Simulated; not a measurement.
Cost and result by functional for the surface energy of the (110) surface of C49 TiSi2 in its 1x1 cell (cut with top plane Ti, bottom plane Ti), outermost plane spacing 0.50 Å in the ideal cut, in the program (plane waves, PAW). Single points on the PBE structure, on one kind of machine; costs are rough ratios of the slab run's core time (references not counted) to the cheapest single point. r2SCAN's cost holds its higher cutoff (500 against 420 eV). Differences are taken against r2SCAN for comparison alone: no measured value is at hand, so the table doesn't rank accuracy.

Slab: 24 atoms, Si16Ti8, 13.0 Å thick at the start; k 11x6x1, smearing 0.1 eV, dipole-corrected; all atoms relaxed; symmetry of the start imposed; no spin, no spin-orbit, no U. These notes are the PBE run's.

```csv
functional,relative cost,surface energy (J/m²),less r2SCAN (J/m²)
RPBE,1,1.66,-0.29
LDA,1,2.20,0.24
PBEsol,1,2.09,0.14
r2SCAN,2,1.95,0.00
PBE (the relaxed run's value),–,1.83,-0.12
```

The values span 0.54 J/m², while the single points' costs differ by a factor of roughly 2. Differences are of unrounded values.

The program is a code for electronic structure.
